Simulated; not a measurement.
ZrH₂ (I4/mmm), PBEsol, DFPT electron-phonon coupling, linearised Boltzmann equation. Phonon-limited resistivity 11.7 μΩ·cm at 300 K along z (a = (-1.76, 1.76, 2.16) Å; b = (1.76, -1.76, 2.16) Å; c = (1.76, 1.76, -2.16) Å), current-weighted mean free path 17.4 nm, Drude plasma energy 3.93 eV.

**Question.** What is the classical skin depth at 100 GHz (nonmagnetic, μ₀ = 1.257×10⁻⁶ H/m)?

**Answer.** δ = √(ρ/(π f μ₀)) = 544 nm.

**Question.** What Drude relaxation time do resistivity and plasma energy imply?

**Answer.** ω_p = 5.97e15 s⁻¹, so τ = 1/(ε₀ ω_p² ρ) = 27.1 fs, a damping ħ/τ of 24.3 meV.

A metal at this level (no band gap). Only scattering by harmonic phonons is included (no impurities, grain boundaries, electron-electron scattering or thermal expansion). Spin-orbit coupling is left out. Halving the electron mesh (32x32x32) moves the resistivity by up to 7 % at 300 K, the mean free path by up to 5 %. Smearing 0.20 eV; phonons on a 6x6x6 q mesh, which this run doesn't test.

Formula and space group known from diffraction (Crystallography Open Database), not checked to be the room-temperature form: ZrH2 (I4/mmm).
